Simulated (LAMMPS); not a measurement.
LAMMPS 22 Jul 2025, classical MD, Vashishta (SiC.vashishta): SiC, 5832 atoms.

```
Item                                                                                              Result
-----------------------------------------------  -------------------------------------------------------
task                                                                                             MD, nve
potential                                                                       Vashishta, SiC.vashishta
copies of the repeat unit                                                                          9×9×9
shape (slab and sphere leave vacuum in the box)                                                     bulk
steps                                                                                               2000
timestep                                                                                            1 fs
thermo                                                                                                50
newton                                                                                      on (default)
atom_modify sort (bins of 2 Å where set)                                                  1000 (default)
comm_style                                                                               brick (default)
box                                                                                 39.2 × 39.2 × 39.2 Å
start                                            generated zinc blende lattice, warmed in an untimed run
```

All runs start from one configuration, warmed at this fixed volume for 1000 steps under a thermostat at 2000 K. The run at a skin of 2 Å has a mean temperature of 2010 K and a mean pressure of 11.9 GPa.

Each setting ran once; only counts and results are compared.

With neigh_modify every 1 delay 0 check yes, skins of 0.1, 0.3, 0.5, 1, 1.5, 2, 3 Å were run. Further schedules:
- skin 1 Å, every 10 delay 0 check yes
- skin 0.3 Å, every 10 delay 0 check yes
- skin 2 Å, every 1 delay 10 check yes
- skin 1 Å, every 1 delay 10 check yes
- skin 0.3 Å, every 1 delay 10 check yes
- skin 1 Å, every 20 delay 0 check no
- skin 2 Å, every 10 delay 0 check yes

A schedule rebuilds too seldom if it shows a dangerous build, rebuilds less often than the check at every step does at that skin, or fails.

### Question
Name the settings that rebuild less often than the motion of the atoms asks.

### Answer
With the check at every step the rebuilds are 1704 at 0.1 Å, 607 at 0.3 Å, 370 at 0.5 Å, 179 at 1 Å, 95 at 1.5 Å, 42 at 2 Å, 0 at 3 Å. Too seldom: skin 1 Å, every 10 delay 0 check yes; skin 0.3 Å, every 10 delay 0 check yes; skin 1 Å, every 1 delay 10 check yes; skin 0.3 Å, every 1 delay 10 check yes; skin 1 Å, every 20 delay 0 check no; skin 2 Å, every 10 delay 0 check yes (narrowly, with 40 rebuilds against 42 and no dangerous build).

```tsv
setting	rebuilds	dangerous builds	list entries an atom	change of the total energy (meV/atom)
skin 0.1 Å, every 1 delay 0 check yes	1704	—	160	−0.041
skin 0.3 Å, every 1 delay 0 check yes	607	—	169	−0.041
skin 0.5 Å, every 1 delay 0 check yes	370	—	183	−0.041
skin 1 Å, every 1 delay 0 check yes	179	—	247	−0.041
skin 1.5 Å, every 1 delay 0 check yes	95	—	283	−0.041
skin 2 Å, every 1 delay 0 check yes	42	—	326	−0.041
skin 3 Å, every 1 delay 0 check yes	0	—	444	−0.041
skin 1 Å, every 10 delay 0 check yes	109	19	247	−0.041
skin 0.3 Å, every 10 delay 0 check yes	200	200	169	+0.095
skin 2 Å, every 1 delay 10 check yes	42	0	326	−0.041
skin 1 Å, every 1 delay 10 check yes	177	36	247	−0.041
skin 0.3 Å, every 1 delay 10 check yes	200	200	169	+0.095
skin 1 Å, every 20 delay 0 check no	100	not counted	247	−0.041
skin 2 Å, every 10 delay 0 check yes	40	0	326	−0.041
```

Where the energy changes as in the checked runs, the late rebuilds cost nothing that shows in this run. List entries are as LAMMPS prints them (Ave neighs/atom).
